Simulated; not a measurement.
MgSe: response to strain

Base system: MgSe in the rock salt structure (space group Fm-3m, No. 225; a = 5.5083 Å). Axes: x, y, z lie along the cube axes.

Strains are applied to the cell and any free atomic positions relax; under biaxial strain the out-of-plane vector relaxes too.

Method: PBE, no spin-orbit coupling, earlier PAW set.

Candidates:
(a) isotropic strain −4.33 %
(b) tensor shear ε_yz = −3.66 %
(c) biaxial strain +4.98 %, plane normal [001], relaxed out of plane
(d) isotropic strain −1.32 %

For the base:

The band gap is 1.77 eV.

### Question
Order them by band gap, highest first.

### Answer
(a) isotropic strain −4.33 % (1.99 eV), (d) isotropic strain −1.32 % (1.84 eV), (c) biaxial strain +4.98 %, plane normal [001], relaxed out of plane (1.41 eV), (b) tensor shear ε_yz = −3.66 % (1.28 eV)

No phonon test of stability was made.
